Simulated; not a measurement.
**Response to strain in V**

The reference is V in the bcc (W type) structure (space group Im-3m, No. 229; relaxed with 0.1 eV smearing).

```yaml
crystal:
  lattice:
    - [-1.49942, 1.49942, 1.49942]
    - [1.49942, -1.49942, 1.49942]
    - [1.49942, 1.49942, -1.49942]
  atoms:
    - { symbol: V, position: [0.00000, 0.00000, 0.00000] }
```

Cartesian axes are those of the cell as printed.

Strains are applied to the cell and any free atomic positions relax; under biaxial strain the out-of-plane vector relaxes too; under stress the whole cell relaxes.

All numbers come from PBE (plane waves to 420 eV, PAW, no SOC), earlier PAW set.

Notes on the quantities. pressure: mean of the normal stresses, compression positive; energy relative to the base: free energy F.

```csv
change,space group,pressure,energy relative to the base
base,Im-3m (No. 229),0.0 GPa,0 meV/atom
"biaxial strain +1.11 %, plane normal [001], relaxed out of plane",I4/mmm (No. 139),-1.8 GPa,+2.6 meV/atom
isotropic strain −2.88 %,Im-3m (No. 229),18.7 GPa,+62 meV/atom
isotropic strain −1.66 %,Im-3m (No. 229),10.0 GPa,+20 meV/atom
uniaxial strain ε_xx = +1.31 %,I4/mmm (No. 139),-2.3 GPa,+1.9 meV/atom
uniaxial strain ε_yy = +1.32 %,I4/mmm (No. 139),-2.3 GPa,+1.9 meV/atom
uniaxial strain ε_zz = +0.91 %,I4/mmm (No. 139),-1.6 GPa,+0.9 meV/atom
tensor shear ε_xy = +3.16 %,Fmmm (No. 69),0.2 GPa,+3.8 meV/atom
"uniaxial stress, 3 GPa compression along x",I4/mmm (No. 139),–,+2.3 meV/atom
"uniaxial stress, 0.5 GPa tension along x",I4/mmm (No. 139),–,+0.1 meV/atom
```

Stability under load was not tested beyond the relaxation. Starting moments died away, wholly or in part, for the base; another magnetic solution may exist. The final runs are not spin-polarised.

The program is a first-principles code.
